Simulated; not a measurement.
# Response to strain in SiC

Take SiC in the wurtzite structure (space group P6_3mc, No. 186; a = 3.076 Å, c = 5.048 Å) as the base.

Strains are applied to the cell and any free atomic positions relax.

Level of theory: DFT with PBEsol, PAW potentials and a 420 eV plane-wave cutoff, no spin-orbit coupling.

Notes on the quantities. pressure: mean of the normal stresses, compression positive.

```json
[
 {"case": "base", "shortest interatomic distance": "1.883 Å", "band gap": "2.12 eV", "smallest direct gap": "3.86 eV", "electron mass": "0.26 mₑ along c, 0.43 mₑ across (at K)", "pressure": "0.00 GPa"},
 {"case": "isotropic strain +0.60 %", "shortest interatomic distance": "1.895 Å", "band gap": "2.16 eV", "smallest direct gap": "3.82 eV", "electron mass": "0.26 mₑ along c, 0.43 mₑ across (at K)", "pressure": "-3.86 GPa"},
 {"case": "isotropic strain +1.20 %", "shortest interatomic distance": "1.906 Å", "band gap": "2.19 eV", "smallest direct gap": "3.79 eV", "electron mass": "0.26 mₑ along c, 0.44 mₑ across (at K)", "pressure": "-7.43 GPa"},
 {"case": "isotropic strain +1.80 %", "shortest interatomic distance": "1.917 Å", "band gap": "2.22 eV", "smallest direct gap": "3.75 eV", "electron mass": "0.27 mₑ along c, 0.44 mₑ across (at K)", "pressure": "-10.72 GPa"},
 {"case": "isotropic strain +2.40 %", "shortest interatomic distance": "1.928 Å", "band gap": "2.25 eV", "smallest direct gap": "3.72 eV", "electron mass": "0.27 mₑ along c, 0.45 mₑ across (at K)", "pressure": "-13.77 GPa"},
 {"case": "isotropic strain +3.00 %", "shortest interatomic distance": "1.939 Å", "band gap": "2.28 eV", "smallest direct gap": "3.69 eV", "electron mass": "0.27 mₑ along c, 0.45 mₑ across (at K)", "pressure": "-16.57 GPa"}
]
```

Masses are band curvatures over ±0.01 Å⁻¹ around the edge. No phonon test of stability was made.
